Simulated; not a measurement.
Levels about the gap of amorphous Nb16O40Li2 (58 atoms in a cell of 831 Å³, 4.28 g/cm³; zone centre alone, so wide bands show as single levels with stretches between that a denser mesh fills), at the geometry that PBE relaxed, where it gives 0.3 GPa on a denser mesh. Exact exchange is cut at the faces of this small cell, which leaves a finite-size error. The participation number counts the atoms over which a state spreads; weights are charges in smoothed Voronoi cells. The levels come from a single point, so bond lengths are those of that geometry. Method of the levels: HSE06, scalar-relativistic without spin-orbit coupling. Sampling: the zone centre alone; Fermi-Dirac width 0.01 eV; collinear spin, started from moments on atoms (the moments died out). The usual formal charges leave 2 electrons over, so the level spacing at the Fermi energy parts defect or band states and needn't be the band gap. The spacing is far above the smearing width, but it is a value of this cell and of the zone centre alone. With spare charge at the zone centre alone, a hybrid can open a spacing that a denser mesh would close.

Preparation: random packing, a CHGNet melt and quench, and a DFT relaxation. O atoms were pushed apart under 1.9 Å during the dynamics, to hinder bonds among them. The hot cell started wider than the set density and was brought back towards it in steps. It is the lowest in DFT energy of 2 quenches. It is a model cell: composition and starting density were chosen by hand, and all elements were melted together. No dispersion term was used. Its density started from a set value of 4.28 and ended at 4.28 g/cm³. The quench (nominally 210 K/ps over its main leg) was far faster than any real one, so the model tends to hold more defects than a real film. Values belong to this one cell and scatter from quench to quench. The volume was held where the preparation left it, at a PBE pressure of 0.3 GPa. Stress components on the final sampling reach 2.4 GPa. On a 2×2×2 Γ-centred mesh force components of up to 0.32 eV/Å stay, since the relaxation ran on the zone centre alone.

```csv
"E - E(highest filled), eV",filling,spin,participation number,largest on,weight O,weight Nb,weight Li
-3.62,filled,up,24.9,"O, 3 neighbours",0.95,0.05,0.00
-3.58,filled,dn,16.2,"O, 2 neighbours",0.95,0.04,0.00
-3.58,filled,up,16.2,"O, 2 neighbours",0.95,0.04,0.00
-3.52,filled,up,21.4,"O, 2 neighbours",0.96,0.03,0.00
-3.52,filled,dn,21.4,"O, 2 neighbours",0.96,0.03,0.00
0.00,filled,dn,10.1,"Nb, 6 neighbours",0.32,0.68,0.00
0.00,filled,up,10.1,"Nb, 6 neighbours",0.32,0.68,0.00
0.94,empty,up,18.0,"Nb, 6 neighbours",0.29,0.71,0.00
0.94,empty,dn,18.0,"Nb, 6 neighbours",0.29,0.71,0.00
1.11,empty,up,17.5,"Nb, 5 neighbours",0.30,0.69,0.00
1.11,empty,dn,17.5,"Nb, 5 neighbours",0.30,0.69,0.00
1.15,empty,up,14.5,"Nb, 6 neighbours",0.29,0.71,0.00
1.15,empty,dn,14.5,"Nb, 6 neighbours",0.29,0.71,0.00
1.27,empty,up,12.1,"Nb, 5 neighbours",0.30,0.70,0.00
```

Most localised among these is the filled level at -0.00 eV, which still spreads over some 10 atoms. Its largest part is on a Nb atom, which has 6 neighbours (O 1.85 Å, O 1.98 Å, O 2.07 Å, O 2.13 Å, O 2.15 Å, O 2.15 Å).
